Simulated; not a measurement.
Start from VN in the rock salt structure (space group Fm-3m, No. 225; a = 4.1182 Å; relaxed with 0.1 eV smearing).

(Cell as relaxed with PBE.)

Levels (PAW, earlier PAW set): PBE (420 eV, no SOC); r2SCAN (500 eV, spin-orbit coupling left out).

Each level relaxes its own structure.

| base | PBE | r2SCAN |
|---|---|---|
| volume per atom | 8.73 Å³ | 8.74 Å³ |
| lattice parameter a | 4.118 Å | 4.119 Å |
| band gap | zero | zero |
| largest site moment | 0.00 μB | 0.67 μB |

Modification: the cell is scaled by 0.9872 in all directions; the atoms relax in the strained cell.

```csv
quantity,PBE,r2SCAN
pressure,13.1 GPa,…
band gap,zero,…
```

Task: Given the PBE results, estimate those of r2SCAN.

Result: 
- pressure, r2SCAN: 9.4 GPa
- band gap, r2SCAN: zero

PBE's pressure lies 3.7 GPa above r2SCAN's; the two agree on the band gap. Neither level is exact; r2SCAN is the comparison here, not a measurement.

The magnetic state is the one reached from the starting moments; the real material's order can differ, and small cells can't hold many antiferromagnetic ones. Whether these cells are dynamically stable was not tested. Starting moments died away, wholly or in part, for the base and isotropic strain −1.28 %; another magnetic solution may exist. Spin-polarised in the final run: r2SCAN isotropic strain −1.28 % and r2SCAN base; the other runs are not.
